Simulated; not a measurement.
The parent structure is WSi₂ (space group I4/mmm, No. 139).

```cif
data_Si2W
_chemical_formula_sum 'W1 Si2'
_space_group_name_H-M_alt 'P 1'
_space_group_IT_number 1
_cell_length_a 4.51475
_cell_length_b 4.51475
_cell_length_c 4.51475
_cell_angle_alpha 138.331
_cell_angle_beta 138.331
_cell_angle_gamma 60.396
loop_
_space_group_symop_operation_xyz
  'x, y, z'
loop_
_atom_site_label
_atom_site_type_symbol
_atom_site_fract_x
_atom_site_fract_y
_atom_site_fract_z
_atom_site_occupancy
W1 W 0.00000 0.00000 0.00000 1
Si1 Si 0.33486 0.33486 0.00000 1
Si2 Si 0.66514 0.66514 0.00000 1
```

Method: DFT with r2SCAN, PAW potentials and a 500 eV plane-wave cutoff, scalar-relativistic without spin-orbit coupling.

For the base:

* **Lattice parameter a**: 3.212 Å
* **c/a ratio**: 2.430

Perturbation: full substitution Si → C, then cell and atoms are relaxed.

**Question.** What happens to the lattice parameter a?

**Answer.** The lattice parameter a shrinks by 0.177 Å to 3.035 Å.

**Question.** How does this affect the c/a ratio?

**Answer.** The c/a ratio falls by 0.456, from 2.430 to 1.974.

Stability against distortions was not tested. As relaxed here, WC2 is a hypothetical phase, not in the database extracts checked. The final runs are not spin-polarised. WC2 changed shape or symmetry markedly on relaxing and may have left the parent's structure type.
